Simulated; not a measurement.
## A computed series for InP: response to strain

Consider InP in the zinc blende structure (space group F-43m, No. 216).

```xyz
2
Lattice="0.0000 2.9798 2.9798 2.9798 0.0000 2.9798 2.9798 2.9798 0.0000" Properties=species:S:1:pos:R:3 pbc="T T T"
P      4.4696     4.4696     4.4696
In     0.0000     0.0000     0.0000
```

Cartesian axes are those of the cell as printed.

Strains are applied to the cell and any free atomic positions relax; under biaxial strain the out-of-plane vector relaxes too.

The values are results of an electronic-structure code, PBE, PAW, cutoff 420 eV, without spin-orbit coupling, not measurements.

Notes on the quantities. pressure: mean of the normal stresses, compression positive.

```csv
variant,space group,band gap,pressure
base,F-43m (No. 216),0.44 eV,0.00 GPa
"biaxial strain −2.22 %, plane normal [001]",I-4m2 (No. 119),…,1.34 GPa
"biaxial strain −1.22 %, plane normal [001]",I-4m2 (No. 119),0.46 eV,0.71 GPa
"biaxial strain −1.70 %, plane normal [111]",R3m (No. 160),0.50 eV,1.54 GPa
isotropic strain −4.11 %,F-43m (No. 216),1.13 eV,10.03 GPa
isotropic strain −2.32 %,F-43m (No. 216),0.83 eV,4.94 GPa
isotropic strain +0.69 %,F-43m (No. 216),0.33 eV,-1.17 GPa
uniaxial strain ε_xx = +1.56 %,I-4m2 (No. 119),0.33 eV,…
uniaxial strain ε_yy = +4.13 %,I-4m2 (No. 119),0.15 eV,-2.21 GPa
tensor shear ε_xy = −1.59 %,Imm2 (No. 44),0.34 eV,0.01 GPa
```

Q: What belongs in the blanks?

A: 
- biaxial strain −2.22 %, plane normal [001], band gap: 0.48 eV
- uniaxial strain ε_xx = +1.56 %, pressure: -0.89 GPa

Whether these cells are dynamically stable was not tested. The zero or small gap of InP may open or grow at a better level of theory.
